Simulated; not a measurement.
# Effect of Zr → Zn on ZrO2

Consider ZrO2 (space group Pca2_1, No. 29; a = 5.2868 Å, b = 5.0727 Å, c = 5.0983 Å).

Now apply this change: Zn takes the place of Zr on all its sites, then cell and atoms are relaxed.

The values are results of r2SCAN/PAW, no spin-orbit coupling, not measurements. Γ-centred 12×12×7 mesh, Fermi–Dirac width 0.05 eV, for the changed cell.

```csv
quantity,base,changed,shift
volume per atom,11.39 Å³,9.63 Å³,-1.767 Å³
density,5.99 g/cm³,5.60 g/cm³,-0.39 g/cm³
shortest interatomic distance,2.038 Å (Zr–O),1.953 Å (O–O),-0.085 Å (unlike pairs)
shortest metal–oxygen distance,2.038 Å,2.034 Å,–
band gap,4.40 eV,zero,–
```

Final structure:

```
CELL_PARAMETERS angstrom
      2.71021    -1.95303     0.00000
      2.71021     1.95303     0.00000
      0.00000     0.00000     5.45635
ATOMIC_POSITIONS crystal
  Zn 0.50000 0.50000 0.50000
  Zn 0.00000 0.00000 0.00000
  O  0.91992 0.58008 0.75000
  O  0.41992 0.08008 0.75000
  O  0.08008 0.41992 0.25000
  O  0.58008 0.91992 0.25000
```

Cost of the whole job for the changed cell (relaxation, final SCF and bands): around 24 core-minutes (rough).

Whether these cells are dynamically stable was not tested. As relaxed here, ZnO2 is a hypothetical phase, not in the database extracts checked. All final runs are without spin polarisation. ZnO2 (to Cmce) changed shape or symmetry markedly on relaxing and may have left the parent's structure type. This is not the structure that ZrO2 has at room temperature and ambient pressure.
